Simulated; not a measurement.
The reference is ZnSiP$_{2}$ in the chalcopyrite structure (space group I-42d, No. 122; a = 5.419 Å, c = 10.540 Å). Axes: x, y, z lie along a, b, c of the conventional cell.

Level of theory: PBE, no spin-orbit coupling.

Base values:

The shortest interatomic distance is 227.2 pm and the valence-band top at Γ is 0.00, -0.13, -0.13 eV. The band gap comes out as 1.36 eV. The width of the top valence band is 1.19 eV.

Perturbation: uniaxial strain ε_zz = −0.75 %, all other strain components held at zero; the atoms relax in the strained cell.

Question: What happens to the shortest interatomic distance, valence-band top at Γ, band gap and width of the top valence band?

Answer: The shortest interatomic distance shrinks by 0.6 pm (227.2 pm → 226.6 pm); the valence-band top at Γ (three highest levels, from the VBM) changes from 0.00, -0.13, -0.13 eV to 0.00, -0.16, -0.16 eV; the band gap falls by 0.07 eV (1.36 eV → 1.29 eV); the width of the top valence band grows by 0.047 eV to 1.23 eV.

Stability against distortions was not tested.
